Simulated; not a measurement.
Start from AlN in the rock salt structure (space group Fm-3m, No. 225; a = 4.045 Å; a cell from a computed database, its experimental status unchecked). Axes: x, y, z lie along the cube axes.

One thing is altered: tensor shear ε_yz = +0.74 % (engineering shear γ = 0.0148); the atoms relax in the strained cell.

Levels (PAW): PBEsol (420 eV, spin-orbit coupling left out); HSE06 (420 eV, spin-orbit coupling left out).

The geometry is relaxed with PBEsol.

- PBEsol band gap: 4.36 eV

What does HSE06 give at this geometry for the band gap?

The band gap goes up by 1.46 eV (4.36 eV → 5.82 eV).

Single points use the geometry relaxed with PBEsol. The hybrid gap comes from the SCF mesh plus the semilocal run's edge points and a few special points and is an upper bound. No phonon test of stability was made. This is not the structure that AlN has at room temperature and ambient pressure.
